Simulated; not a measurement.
Base system: Sr3BiN in the anti-perovskite structure (space group Pm-3m, No. 221; a = 5.171 Å; a cell from a computed database, its experimental status unchecked). Axes: x, y, z lie along the cube axes.

Now apply this change: the cell is compressed by 2.27 % along y with no lateral relaxation, atoms relaxed at fixed cell.

Levels (PAW): PBEsol (420 eV, spin-orbit coupling left out); r2SCAN (500 eV, without spin-orbit coupling); HSE06 (420 eV, spin-orbit coupling left out).

One geometry, relaxed with PBEsol, under each level:

| level | band gap | pressure |
|---|---|---|
| PBEsol | zero | 1.2 GPa |
| r2SCAN | 0.37 eV | 2.9 GPa |
| HSE06 | … | – |

Task: Give the withheld HSE06 results.

Result: 
- HSE06, band gap: 0.76 eV

Single points use the geometry relaxed with PBEsol. Their cutoffs differ, which shifts pressures a little. The hybrid gap comes from the SCF mesh plus the semilocal run's edge points and a few special points and is an upper bound. With Bi present, leaving out spin-orbit coupling can change the band edges. The cells carry an imposed strain or load. No phonon test of stability was made. All final runs are without spin polarisation. Gaps under 0.05 eV, about the width of the smearing, are given as zero. The zero or small gap of Sr3BiN can change with the level of theory.
